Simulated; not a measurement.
Given:

```
InP
1.0
    0.16197     3.06115     3.06115
    3.06115     0.16197     3.06115
    3.06115     3.06115     0.16197
In P
1 1
Direct
  0.00350   0.00350   0.00350
  0.24650   0.24650   0.24650
```

These are r2SCAN with spin-orbit coupling, rigid bands (plane waves, PAW) values and carry that method's errors. Condition of this run: uniaxial stress along [111] of -7 GPa (compression positive) (the target of the relaxation). Cell: cell and atoms relaxed with PBEsol, then loaded as said.

Question: Predict the electron conductivity mass (n e² τ/σ) at 300 K and low doping, with σ averaged over the three cubic axes.

Answer: 0.068 mₑ.

Question: Predict the hole conductivity mass (n e² τ/σ) at 300 K and low doping, with σ averaged over the three cubic axes.

Answer: 0.47 mₑ. The stress makes both masses anisotropic: along [111] holes are heavier than across it, and electrons lighter.

Question: And the band gap?

Answer: 0.50 eV at this level; semilocal functionals usually fall short of the measured gap.

Rigid bands, one relaxation time for all states, no polarons. Geometry: cell and atoms relaxed with PBEsol.
